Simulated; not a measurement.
# Rh, response to strain

Take Rh in the fcc (Cu type) structure (space group Fm-3m, No. 225; a = 3.7551 Å; relaxed with 0.1 eV smearing) as the base. Axes: x, y, z lie along the cube axes.

Strains are applied to the cell and any free atomic positions relax; under biaxial strain the out-of-plane vector relaxes too.

Computed with an electronic-structure code, LDA, PAW, cutoff 420 eV, spin-orbit coupling left out.

```tsv
biaxial strain, plane normal [001], relaxed out of plane (%)	out-of-plane strain (%)
0	0.00
0.5	?
1	-0.90
1.5	-1.34
2	-1.79
2.5	-2.24
3	-2.68
```

**Question.** Fit ε⊥ = −νε + γε² (strains in %) to the rows shown and predict the withheld row.

**Answer.** Least squares on the printed values gives ν = 0.90 (the biaxial Poisson response) and γ = 0.002 (largest residual 0.00 %); so small a γ is within the rounding of the table, so the response is linear here and no curvature is resolved; this predicts -0.45 %, and the run gives -0.45 %, in agreement.

No phonon test of stability was made. All final runs are without spin polarisation. Rh lies near a magnetic instability that expansion can trigger; it was not tested.
